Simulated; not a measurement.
A periodic model of amorphous gallium oxide (Ga20O30):

```xyz
50
Lattice="8.6689 0.0213 -0.0532 0.0213 8.7931 0.0325 -0.0532 0.0325 8.7753" Properties=species:S:1:pos:R:3 pbc="T T T"
Ga     7.1344     2.9287     1.3430
Ga     5.8094     6.0541     5.5989
Ga     0.8709     8.2727     3.8448
Ga     0.7066     2.0536     5.8156
Ga     5.9614     5.8763     0.0916
Ga     5.3201     3.3734     7.3451
Ga     6.7903     3.4549     4.2652
Ga     2.1034     3.5983     8.1264
Ga     7.7421     8.0781     0.7445
Ga     3.8400     7.8147     4.6671
Ga     1.3474     3.1226     3.0702
Ga     3.7691     7.6332     1.7999
Ga     0.2664     5.1546     5.5808
Ga     1.2555     8.0159     6.9584
Ga     0.4725     5.5763     0.2431
Ga     6.7116     0.6286     6.0731
Ga     3.5361     4.2164     4.6156
Ga     6.5331     0.4106     2.9486
Ga     4.2460     4.0361     1.6452
Ga     4.4816     8.7397     7.7553
O      5.5027     1.4504     7.2288
O      6.7636     1.4682     4.4125
O      4.4643     5.8888     1.3183
O      5.6292     7.9331     5.7492
O      5.2424     5.3834     7.2155
O      3.8995     3.4450     8.6816
O      0.6554     7.5402     8.6787
O      8.0593     8.0684     2.7267
O      6.7043     3.8689     8.5919
O      1.1097     5.1271     7.3343
O      1.2261     1.3498     4.1242
O      8.5091     0.5920     6.6228
O      4.9074     8.3972     3.1056
O      8.0618     3.3681     5.7776
O      7.5851     6.0846     1.0170
O      5.0576     3.4812     5.4043
O      3.0728     8.2864     6.3880
O      2.4993     7.6259     3.2342
O      3.3617     8.6359     0.3659
O      1.4021     4.1164     0.9975
O      3.2006     3.2774     2.9600
O      1.6555     4.2697     4.6409
O      4.2231     5.9512     4.5833
O      7.2253     5.4151     4.6420
O      0.6874     7.1109     5.3886
O      6.9913     1.0637     1.2219
O      6.0504     7.7953     8.5086
O      2.1367     2.2851     6.9134
O      5.7696     3.4469     2.5397
O      8.2343     3.3207     2.7890
```

Level of theory: PBE, scalar-relativistic without spin-orbit coupling (plane waves to 420 eV, PAW).

Preparation: random packing, a CHGNet melt and quench, and a DFT relaxation. O atoms were pushed apart under 1.9 Å during the dynamics, to hinder bonds among them. The hot cell started wider than the set density and was brought back towards it in steps. It is the lowest in DFT energy of 2 quenches. It is a model cell: composition and starting density were chosen by hand, and all elements were melted together. No dispersion term was used. Its density started from a set value of 4.67 and ended at 4.65 g/cm³. The simulated quench (nominally 88 K/ps over its main leg) is rapid and tends to freeze in more defects than a deposited or slowly cooled glass has. Values belong to this one cell and scatter from quench to quench. Volume and shape were free in the relaxation.

Bonds are counted up to Ga-Ga 2.68 Å, Ga-O 2.48 Å, O-O 1.58 Å. Two cations that share two anions don't count as bonded, nor two that share one unless they lie closer than Ga-Ga 2.61 Å.

Task: Give the coordination numbers, mean bond lengths and angles.

Result: 
```json
{
  "Mean coordination of Ga by anions": "4.45 (12 with 4, 7 with 5, 1 with 6)",
  "Mean coordination of O": "2.97 (2 with 2, 27 with 3, 1 with 4)",
  "Mean Ga-O bond": "1.930 Å (spread 0.101 Å, 89 counted)",
  "Bond angle at Ga": "mean 107.4°, spread 22.3°",
  "Bond angle at O": "mean 115.8°, spread 16.0°"
}
```

Task: Which atoms depart from the most common coordination of their element?

Result: Ga5 has 5 (O25 1.86 Å, O35 1.88 Å, O47 1.93 Å, O23 1.94 Å, O29 2.21 Å); Ga6 has 5 (O29 1.93 Å, O21 1.94 Å, O26 1.95 Å, O36 1.96 Å, O25 2.02 Å); Ga7 has 6 (O34 1.98 Å, O22 1.99 Å, O49 2.00 Å, O44 2.04 Å, O50 2.07 Å, O36 2.07 Å); Ga9 has 5 (O27 1.94 Å, O47 1.95 Å, O46 1.99 Å, O28 2.01 Å, O35 2.02 Å); Ga10 has 5 (O43 1.90 Å, O37 1.94 Å, O38 1.97 Å, O33 1.98 Å, O24 2.09 Å); Ga11 has 5 (O50 1.81 Å, O41 1.86 Å, O42 1.97 Å, O31 2.07 Å, O40 2.30 Å); Ga13 has 5 (O42 1.90 Å, O44 1.94 Å, O30 1.95 Å, O45 2.01 Å, O34 2.02 Å); Ga20 has 5 (O39 1.82 Å, O21 1.90 Å, O47 1.98 Å, O37 2.01 Å, O24 2.45 Å); O24 has 4 (Ga16 1.89 Å, Ga2 1.89 Å, Ga10 2.09 Å, Ga20 2.45 Å); O39 has 2 (Ga12 1.80 Å, Ga20 1.82 Å); O48 has 2 (Ga8 1.79 Å, Ga4 1.82 Å).

Task: List the pairs of like atoms that count as bonded by the rules above.

Result: There are none by these rules.
